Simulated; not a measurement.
AlB2-type AlB2, treated with PBE0-D3(BJ) (plane waves, PAW).

Input file:

Input:
```yaml
crystal:
  lattice:
    - [1.4702184978, -2.5464931364, 0.0]
    - [1.4702184978, 2.5464931364, 0.0]
    - [0.0, 0.0, 3.1988936672]
  atoms:
    - { symbol: Al, position: [0.0, 0.0, 0.0] }
    - { symbol: B, position: [0.3333333333, 0.6666666667, 0.5] }
    - { symbol: B, position: [0.6666666667, 0.3333333333, 0.5] }
basis:
  ecutwfc: 460
  ecutrho_ratio: 4
  xc_grid: 2
kpoints:
  mp_grid: { grid: [12, 12, 8] }
hamiltonian:
  xc: pbe0
  dispersion: d3bj
  pseudopotentials: { kind: paw }
scf:
  occupations: { method: fermi_dirac, width: 0.05 }
output:
  forces: true
  stress: true
  eigenvalues: true
relax:
  f_tol: 0.01
  escape_saddle: false
  max_steps: 80
  cell: { stress_tol: 0.05, fix: [volume] }
```

From the output:

```
Relaxation: its limit of steps is 80 (relax.max_steps)
Crystal: 3 atoms, lattice volume = 23.953 Å³
Basis set: ecut = 460 eV, 551 PW (Γ), exchange–correlation on 48×48×48 points (8 copies of the dense FFT grid, shifted against one another)
Bands: 9, of which v1, the nominal top of the filled ones, is band 5 counted from 1 (4 counted from 0)
Symmetry: 24 space group operations
Space group: P6/mmm (ITA 191), of the structure as read, at distance tolerance 2.9e-5 Å
k-points: 95 of 1152
Functional: x = pbe(κ = 0.804, μ = 0.2195149727645171), c = pbe(β = 0.06672455060314922), warm-up for x = 0.75 pbe(κ = 0.804, μ = 0.2195149727645171) + 0.25 exact, c = pbe(β = 0.06672455060314922)
SCF iter   1: F=—  HF=-850.381065 eV  |F-HF|=—  |Δ(HF+E_count)|=         —  Δρ=3.33e-3  dr2=2.13e-3
SCF iter   2: F=—  HF=-850.380872 eV  |F-HF|=—  |Δ(HF+E_count)|=   1.94e-4  Δρ=1.41e-3  dr2=2.88e-4
  ...
SCF 1 converged in 6 iterations: F = -850.380907 eV  dr2 = 1.59e-11
Crystal: 3 atoms, lattice volume = 23.953 Å³
Initial density: handed on by an earlier stage of this run
Functional: x = 0.75 pbe(κ = 0.804, μ = 0.2195149727645171) + 0.25 exact, c = pbe(β = 0.06672455060314922)
  ...
Crystal: 3 atoms, lattice volume = 23.953 Å³
Crystal: 3 atoms, lattice volume = 23.953 Å³
SCF 6 converged in 7 iterations: F = -851.260003 eV  dr2 = 8.80e-13
Crystal: 3 atoms, lattice volume = 23.953 Å³
Crystal: 3 atoms, lattice volume = 23.953 Å³
SCF 8 converged in 4 iterations: F = -851.260001 eV  dr2 = 2.78e-12
Crystal: 3 atoms, lattice volume = 23.953 Å³
Crystal: 3 atoms, lattice volume = 23.953 Å³
SCF 10 converged in 3 iterations: F = -851.260026 eV  dr2 = 2.22e-11
Crystal: 3 atoms, lattice volume = 23.953 Å³
SCF 11 converged in 3 iterations: F = -851.260025 eV  dr2 = 1.36e-11
Crystal: 3 atoms, lattice volume = 23.953 Å³
SCF iter   1: F=—  HF=-851.260025 eV  |F-HF|=—  |Δ(HF+E_count)|=         —  Δρ=5.85e-8  dr2=3.33e-12
SCF iter   2: F=-851.260025 eV  HF=-851.260025 eV  |F-HF|=4.55e-13  |Δ(HF+E_count)|=  1.14e-13  Δρ=2.20e-8  dr2=2.76e-12
SCF 12 converged in 2 iterations: F = -851.260025 eV  dr2 = 2.76e-12
Free energy (F): -851.260025 eV
Internal energy: -851.258236 eV  (E = F + TS)
E sigma→0 (E₀):  -851.259130 eV
Fermi energy:    12.871790 eV
--- Forces (eV/Å), atoms counted from 1 ---
  atom   1  Al     0.00000000    -0.00000000     0.00000000
  atom   2  B      0.00000000     0.00000000     0.00000000
  atom   3  B     -0.00000000     0.00000000     0.00000000
--- Stress (GPa, compression-positive) ---
        5.248456       0.000000       0.000000
       -0.000000       5.248456       0.000000
        0.000000       0.000000       5.249966
  P = ⅓ Tr σ = 5.2490 GPa (52.490 kbar)
```

The cell is one volume of an energy–volume scan, off the minimum.

The PAW data were made under PBE.

Note: the run warned that the count of filled bands differs between k points.

The result took very roughly 4 core-minutes.
